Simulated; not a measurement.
## A computed series for ZnSe: element substitutions

The reference is ZnSe in the zinc blende structure (space group F-43m, No. 216).

```cif
data_Se4Zn4
_chemical_formula_sum 'Se4 Zn4'
_space_group_name_H-M_alt 'F-43m'
_space_group_IT_number 216
_space_group_name_Hall 'F -4 2 3'
_cell_length_a 5.66546
_cell_length_b 5.66546
_cell_length_c 5.66546
_cell_angle_alpha 90.000
_cell_angle_beta 90.000
_cell_angle_gamma 90.000
loop_
_atom_site_label
_atom_site_type_symbol
_atom_site_symmetry_multiplicity
_atom_site_Wyckoff_symbol
_atom_site_fract_x
_atom_site_fract_y
_atom_site_fract_z
_atom_site_occupancy
Se1 Se 4 c 0.25000 0.25000 0.25000 1
Zn1 Zn 4 a 0.00000 0.00000 0.00000 1
```
(The calculation used a cell of 2 atoms; values per cell refer to that cell.)

Each row replaces one element on all its sites; cell and atoms are relaxed.

Method: r2SCAN, PAW, cutoff 500 eV, spin-orbit coupling left out.

| change | band gap | lattice parameter a |
|---|---|---|
| base | 1.87 eV | 5.665 Å |
| Se → S | 2.70 eV | 5.389 Å |
| Zn → Cd | 1.04 eV | 6.134 Å |
| Zn → Hg | zero | 6.184 Å |

With Hg present, leaving out spin-orbit coupling can shift gaps and masses markedly. Relaxations keep the symmetry of their start, so a distortion to a lower symmetry or another phase is not found. The zero gap of HgSe is a touching of bands at Γ that the cubic symmetry enforces, and the real material is a semimetal too. The gaps of the other three compounds are too small at this level, as is usual for semilocal functionals.
